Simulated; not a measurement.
CdS in the zinc blende type, held in plane at the (001) lattices named and relaxed along the normal at PBE; compressive side. Strains are cut off, not rounded, after the second decimal. Left out are strains over 5 %, unequal in-plane strains and gaps under 0.1 eV.

These are PBE (plane waves to 420 eV, PAW) values and carry that method's errors. Scalar-relativistic, without spin–orbit coupling; in CdS it would move the valence band edge only slightly.

```json
[
 {"in-plane lattice of": "BeTe", "in-plane strain (%)": "-4.410", "PBE gap (eV)": "0.97"},
 {"in-plane lattice of": "MgS", "in-plane strain (%)": "-3.840", "PBE gap (eV)": "0.98"},
 {"in-plane lattice of": "AlAs", "in-plane strain (%)": "-3.310", "PBE gap (eV)": "0.99"},
 {"in-plane lattice of": "ZnSe", "in-plane strain (%)": "-3.250", "PBE gap (eV)": "0.99"},
 {"in-plane lattice of": "Ge", "in-plane strain (%)": "-2.680", "PBE gap (eV)": "1.00"},
 {"in-plane lattice of": "CdS -1 %", "in-plane strain (%)": "-1.000", "PBE gap (eV)": "1.03"}
]
```

Problem. Does y = a + b x describe these rows, with x the second column and y the third?

Solution. Yes, to within the rounding of the gaps: the gap shrinks steadily as the compression grows, and one straight line passes through all the rows. The values span 0.06 eV only, so the slope is rough and a slight curvature could hide in the rounding.
